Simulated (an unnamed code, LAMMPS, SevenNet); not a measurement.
α-quartz-type GeO2 (metastable phase), c axis length

Reference value: 5.652 Å (measured, temperature not stated, no zero-point or thermal correction; as tabulated in Saito and Ono (2011), arXiv:1008.4998).

```json
[
 {"level (code)": "ionic model pedone2006 (rigid ions, LAMMPS)", "value (Å)": "5.955"},
 {"level (code)": "SevenNet-0", "value (Å)": "5.764"},
 {"level (code)": "LDA (unnamed code)", "value (Å)": "___"},
 {"level (code)": "PBE (unnamed code)", "value (Å)": "5.769"},
 {"level (code)": "PBEsol (unnamed code)", "value (Å)": "5.692"},
 {"level (code)": "rVV10 (unnamed code)", "value (Å)": "___"},
 {"level (code)": "r²SCAN (unnamed code)", "value (Å)": "5.675"},
 {"level (code)": "r²SCAN-D4 (unnamed code)", "value (Å)": "5.656"},
 {"level (code)": "PBE0 (unnamed code)", "value (Å)": "___"}
]
```

### Question
Complete the blanks.

### Answer

- LDA (unnamed code), value (Å): 5.615
- rVV10 (unnamed code), value (Å): 5.748
- PBE0 (unnamed code), value (Å): 5.698

Differences against the reference: ionic model pedone2006 +5.36 %, SevenNet-0 +1.98 %, LDA -0.65 %, PBE +2.07 %, PBEsol +0.71 %, rVV10 +1.70 %, r²SCAN +0.41 %, r²SCAN-D4 +0.07 %, PBE0 +0.81 %.

The reference's temperature isn't stated, so close values are not ranked against it. Off by more than 1.75 %, or 2.45 % on the side where a correction would as a rule narrow the miss (bounds picked here): ionic model pedone2006 (+5.36 %), PBE (+2.07 %), SevenNet-0 (+1.98 %).

The measured value isn't corrected to a static lattice, so vibrations enter the comparison.  Cutoffs and k meshes differ between the levels. The unnamed code's density-functional and Hartree–Fock values are scalar-relativistic unless marked +SOC, with PAW data made under PBE.

Empirical potentials (ionic model pedone2006) are fitted to chosen data: where that held the value shown, agreement is built in, and what lay outside the fit can be far off. Machine-learned potentials (SevenNet-0) are trained on DFT data: a solid inside that data is no test of them.

Differences are worked out from the printed values.
